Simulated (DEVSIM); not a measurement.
System: CdTe n+/n-/n+ resistor, at 300 K.

```tsv
layer (left to right)	material	thickness (μm)	Nd (cm⁻³)	τn (s)	τp (s)
1	CdTe	0.430	3.2e17	2.6e-9	2.6e-9
2	CdTe	0.860	5.7e14	2.6e-9	2.6e-9
3	CdTe	0.150	2.4e17	2.6e-9	2.6e-9
```

Left contact: ohmic. Right contact: ohmic. Voltage is applied to the left contact. Recombination: SRH at mid-gap, radiative, Auger. Mobility is constant in doping.

This is a model device: material constants are rounded textbook-type values typed into the input, and sizes, dopings and lifetimes were drawn at random. Values at 300 K.

| parameter | CdTe |
|---|---|
| gap (eV) | 1.5 |
| affinity (eV) | 4.28 |
| permittivity | 10.2 |
| Nc (cm⁻³) | 8e17 |
| Nv (cm⁻³) | 1.8e19 |
| μn (cm²/Vs) | 1000 |
| μp (cm²/Vs) | 80 |
| B (cm³/s) | 1e-10 |
| Cn (cm⁶/s) | 1e-30 |
| Cp (cm⁶/s) | 1e-30 |

Simulated with DEVSIM: 1D drift-diffusion, Boltzmann statistics, complete ionisation; no tunnelling, impact ionisation, image-force lowering or self-heating.

**Question.** Give the dark forward current.

**Answer.** 
```tsv
V (V)	J (A/cm²)
0.05	120
0.10	240
0.20	500
0.25	640
0.35	940
0.40	1100
0.50	1500
0.55	1600
0.65	2000
0.70	2300
0.75	2500
0.85	2900
0.90	3200
1.00	3700
1.05	4000
1.15	4500
1.20	4800
1.30	5400
1.35	5700
1.40	6100
1.50	6700
1.55	7100
1.65	7800
1.70	8200
1.80	8900
1.85	9300
1.95	10000
2.00	11000
```
